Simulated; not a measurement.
Structures of equal composition on the (000-1) surface of wurtzite AlN (N plane on top): 2x2 Mg adatom at H3; 2x2 Mg adatom at T4. The slabs share one bottom face, and each structure is named by its start. These are constructed structures in small cells; real faces may alloy, dewet or reconstruct in larger ones, and not all known structures of the face are among them. Slabs of about 13 Å with all that they carry, Fermi-Dirac smearing of 0.025 eV. Bottom of the slabs: H caps. Relaxed from the named starts with such symmetry as they have, on meshes of like density; energies extrapolated to zero smearing; no spin-orbit coupling, no U. Spin-polarised runs, if any, are marked in brackets, and their order is one that fits the cell; the others ran without spin. Where a second, spin-polarised start was run, the lower counts.

Host crystal: wurtzite AlN, with a band gap (PBE, scalar-relativistic without spin-orbit coupling).

All values below come from r2SCAN, at the PBE geometry (plane waves to 500 eV, PAW).

**Question.** Order them by energy per 1x1 cell (lowest first) at the level r2SCAN, at the PBE geometry.

**Answer.** 2x2 Mg adatom at H3 (0.000 eV [spin, 1.0 μB per 2x2 cell], no gap over 0.04 eV on the mesh), 2x2 Mg adatom at T4 (0.276 eV [spin, 1.0 μB per 2x2 cell], no gap over 0.04 eV on the mesh)
